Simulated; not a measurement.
**GaCuSe2: response to strain**

Start from GaCuSe$_{2}$ in the chalcopyrite structure (space group I-42d, No. 122; a = 5.6718 Å, c = 11.2626 Å).

Strains are applied to the cell and any free atomic positions relax.

The values are results of an electronic-structure code, PBE, PAW, cutoff 420 eV, no spin-orbit coupling, not measurements.

Notes on the quantities. energy relative to the base: free energy F; pressure: mean of the normal stresses, compression positive.

```csv
change,volume per atom,energy relative to the base,band gap,pressure
base,22.64 Å³,0 meV/atom,zero,0.0 GPa
isotropic strain −3.00 %,20.67 Å³,+39 meV/atom,0.37 eV,6.9 GPa
isotropic strain −2.25 %,21.15 Å³,+21 meV/atom,0.27 eV,4.8 GPa
isotropic strain −1.50 %,21.64 Å³,+9.1 meV/atom,0.17 eV,3.0 GPa
isotropic strain −0.75 %,22.14 Å³,+2.2 meV/atom,0.08 eV,1.4 GPa
```

No phonon test of stability was made. The final runs are not spin-polarised. A zero or small gap of GaCuSe2 can be the functional's error rather than a property of the material.
